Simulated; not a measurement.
**Os: response to strain**

Take Os in the hcp (Mg type) structure (space group P6_3/mmc, No. 194; a = 2.7290 Å, c = 4.3091 Å; relaxed with 0.1 eV smearing) as the base. Axes: x lies along a and z along c of the hexagonal cell.

Strains are applied to the cell and any free atomic positions relax; under biaxial strain the out-of-plane vector relaxes too.

Method: PBEsol (PAW, spin-orbit coupling left out).

Candidates:
(a) biaxial strain +1.00 %, plane normal [001], relaxed out of plane
(b) biaxial strain −1.50 %, plane normal [001], relaxed out of plane
(c) biaxial strain −2.00 %, plane normal [001], relaxed out of plane

Order them by out-of-plane strain, highest first.

(c) biaxial strain −2.00 %, plane normal [001], relaxed out of plane (+1.09 %), (b) biaxial strain −1.50 %, plane normal [001], relaxed out of plane (+0.82 %), (a) biaxial strain +1.00 %, plane normal [001], relaxed out of plane (-0.54 %)

No phonon test of stability was made. The final runs are not spin-polarised.
